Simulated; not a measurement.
The parent structure is BeS in the zinc blende structure (space group F-43m, No. 216; a = 4.868 Å).

Levels (PAW, earlier PAW set): r2SCAN (500 eV, scalar-relativistic without spin-orbit coupling); HSE06 (420 eV, spin-orbit coupling left out).

Its gap is 3.59 eV with r2SCAN and 4.09 eV with HSE06.

One thing is altered: Ba takes the place of Be on all its sites; the structure is relaxed again.

With r2SCAN the gap becomes 3.07 eV.

**Question.** If the HSE06 correction stayed the same, what would the HSE06 gap be, and what does the HSE06 run give?

**Answer.** A rigid correction of +0.50 eV gives 3.57 eV. The HSE06 run gives 3.64 eV, so the correction itself changes by +0.07 eV.

Single points use the geometry relaxed with r2SCAN. HSE06 was sampled on its mesh, a few special points and the semilocal edge points, so its gap is an upper bound. Whether these cells are dynamically stable was not tested. As relaxed here, BaS is a hypothetical phase, not in the database extracts checked.
